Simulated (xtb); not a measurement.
xtb 6.7.1, GFN1-xTB: Co(NMe2)2(tmeda) (C[N](C)[Co]1([N](C)C)<-[N](C)(C)CC[N]->1(C)C), charge 0, multiplicity 4, 43 atoms. The geometry is a generated start, not checked to be a minimum at this level.

| Property | Value |
|---|---|
| method | GFN1-xTB |
| --acc | 1 (default) |
| --etemp (K) | 300 (default) |
| detailed input (--input) | none: ANC optimiser, Lindh (1995) Hessian, microcycle=20, maxdispl=1.0, hlow=0.01 (default) |
| basis functions | 122 |
| valence electrons | 97 |

Charge 0 and multiplicity 4 are set for this test and not shown to be the ground state. GFN-xTB has no spin term: --uhf 3 sets the occupations alone.

The structure is relaxed from this start with --opt LEVEL for the levels crude, sloppy, loose, lax, normal, tight, vtight, extreme, once each. Up to the end of the extreme run atoms move by at most 1.6 Å along an axis.

Question: Which level is enough to come within 5 meV of the tightest end point?

Answer: tight: 84 cycles against 122, ending 0.55 meV above.

```tsv
level	cycles	energy above the extreme run (meV)	gradient norm (eV/Å)
crude	4	49	0.15
sloppy	4	49	0.15
loose	6	45	0.12
lax	9	43	0.083
normal	11	42	0.030
tight	84	0.55	0.0099
vtight	122	under 0.01	0.00097
extreme	122	—	0.00097
```
